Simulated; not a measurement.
Consider As in the A7 type structure (space group R-3m, No. 166; a = 3.7611 Å, c = 10.7335 Å (hexagonal axes); layered).

Calculations: r2SCAN+rVV10, no spin-orbit coupling.

Each stacking is fully relaxed; shifts [u, v] are in units of the layer's in-plane vectors (at 120° in hexagonal layers), while a₁, a₂ are such vectors taken at 60°.

One change was made to it. Results:

| quantity | base | after |
|---|---|---|
| shortest interatomic distance | 2.517 Å | 2.481 Å |
| density | 5.68 g/cm³ | 4.95 g/cm³ |

Q: Which change produced these results?
(A) two layers a cell, second turned by 180° and shifted by [0, 0], start P6_3mc
(B) one layer a cell, next layer shifted by [0, 0], start P-3m1
(C) one layer a cell, next layer shifted by (a₁+a₂)/3, start R-3m

A: B, one layer a cell, next layer shifted by [0, 0], start P-3m1. For comparison, the density in the other runs: one layer a cell, next layer shifted by (a₁+a₂)/3, start R-3m gives 4.19 g/cm³; two layers a cell, second turned by 180° and shifted by [0, 0], start P6_3mc gives 5.11 g/cm³.

No phonon test of stability was made.
